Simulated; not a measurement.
Worked example: self-consistent single point of Sc3Si4Ni4 (Immm, 11 atoms in the cell) in the unnamed code.

Method: LDA (PW92), default PAW files made with PBE (plane waves; the unnamed code).

The change in words: lattice scaled by 0.985; basis.ecutwfc: 420 eV → 250 eV. Reference geometry:
```
CELL_PARAMETERS angstrom
     -1.92915     3.23984     6.34543
      1.92915    -3.23984     6.34543
      1.92915     3.23984    -6.34543
ATOMIC_POSITIONS crystal
  Sc 0.50000 0.00000 0.50000
  Sc 0.87335 0.87335 0.00000
  Sc 0.12665 0.12665 0.00000
  Si 0.28035 0.78035 0.50000
  Si 0.71965 0.21965 0.50000
  Si 0.18782 0.50000 0.68782
  Si 0.81218 0.50000 0.31218
  Ni 0.87134 0.67503 0.19631
  Ni 0.12866 0.32497 0.80369
  Ni 0.47872 0.67503 0.80369
  Ni 0.52128 0.32497 0.19631
```

Reference input (self-consistent single point, DFT, LDA (PW92), plane waves, default PAW files made with PBE): basis.ecutwfc = 420 eV; kpoints.mp_grid.grid = 6 6 6; hamiltonian.xc = lda; hamiltonian.pseudopotentials = {kind: paw} (the program's default PAW files); scf.occupations.method = cold; scf.occupations.width = 0.2 eV. This run's input differs from it in these lines:

Unnamed-code input:
```diff
@@ -2,5 +2,5 @@
   lattice:
-    - [-1.929145, 3.239845, 6.345430]
-    - [1.929145, -3.239845, 6.345430]
-    - [1.929145, 3.239845, -6.345430]
+    - [-1.900208, 3.191247, 6.250249]
+    - [1.900208, -3.191247, 6.250249]
+    - [1.900208, 3.191247, -6.250249]
   atoms:
@@ -18,3 +18,3 @@
 basis:
-  ecutwfc: 420.0 eV
+  ecutwfc: 250.0 eV
 kpoints:
```

The program printed (abridged):

```
SCF iter   1: F=—  HF=-31795.297502 eV  |F-HF|=—  |Δ(HF+E_count)|=         —  Δρ=4.87e-2  dr2=1.51e0  ethr=1.77e-3  ⟨swp⟩=5.7  Hψ=11646  notcnv=0
all-band conjugate gradients solve this SCF's bands
preconditioner: auto → Kerker (q_TF=auto, 2.628 Å⁻¹)
SCF iter   2: F=—  HF=-31794.357107 eV  |F-HF|=—  |Δ(HF+E_count)|=   9.40e-1  S|Δr|=    0.00e0  Δρ=1.66e-2  dr2=3.98e-1  ethr=1.25e-3  ⟨swp⟩=2.1  Hψ=6829  notcnv=0  defer=236
   [... lines left out ...]
SCF iter   6: F=—  HF=-31794.180710 eV  |F-HF|=—  |Δ(HF+E_count)|=   6.36e-6  S|Δr|=    0.00e0  Δρ=5.10e-5  dr2=4.68e-6  ethr=4.64e-8  ⟨swp⟩=2.1  Hψ=4803  notcnv=0  defer=236
SCF iter   7: F=—  HF=-31794.180709 eV  |F-HF|=—  |Δ(HF+E_count)|=   9.49e-7  S|Δr|=    0.00e0  Δρ=1.81e-5  dr2=4.87e-7  ethr=3.87e-9  ⟨swp⟩=2.1  Hψ=4585  notcnv=0  defer=236
SCF iter   8: F=-31794.180709 eV  HF=-31794.180709 eV  |F-HF|=7.50e-9  |Δ(HF+E_count)|=   6.31e-8  S|Δr|=    0.00e0  Δρ=2.64e-6  dr2=1.11e-8  ethr=8.26e-11  ⟨swp⟩=9.1  Hψ=12999  notcnv=0
SCF 1 converged in 8 iterations: F = -31794.180709 eV  dr2 = 1.11e-8
Stability not checked (fill_not_monotonic)
Free energy (F): -31794.180709 eV
Internal energy: -31794.173801 eV  (E = F + TS)
E sigma→0 (E₀):  -31794.178406 eV
Entropy (-TS):   -0.006908 eV (-0.628 meV/atom)
Fermi energy:    13.331367 eV
--- Forces (eV/Å), atoms counted from 1 ---
  atom   1  Sc     0.00000000     0.00000000     0.00000000
  atom   2  Sc     0.00000000     0.00000000     0.08268951
  atom   3  Sc     0.00000000     0.00000000    -0.08268951
  atom   4  Si     0.00000000     0.00000000     0.05863833
   [... lines left out ...]
  atom  11  Ni     0.00000000    -0.03406588    -0.08679874
--- Stress (GPa, compression-positive) ---
       -1.934166       0.000000       0.000000
        0.000000      -2.160849       0.000000
        0.000000       0.000000      -1.862152
  P = ⅓ Tr σ = -1.9857 GPa (-19.857 kbar)
  The stress holds the Pulay correction. Without it, at fixed plane waves, as pw.x and ABINIT print it: P = -76.4182 GPa
```

The run converged in 8 iterations. Against the reference run the free energy goes up by 997 meV/atom, the pressure goes from -9.69 to -1.99 GPa and the largest force goes from 0.209 to 0.238 eV/Å.

The starting cell comes from a database of computed structures (which also holds hypothetical and non-ambient phases and stackings), without a prior relaxation at this level. For this run, on top of that: lattice scaled by 0.985. Spin polarisation is off. The unnamed code's pressure includes its estimate of the finite-basis (Pulay) stress. Without the estimate this run gives -76.42 GPa. The cutoff lies below the one recommended for these files, and the rise in energy comes from this too small basis, not from the compression: the reference cell is under tension (negative pressure), so shrinking it slightly would by itself lower the energy. The forces at this cutoff aren't converged either.
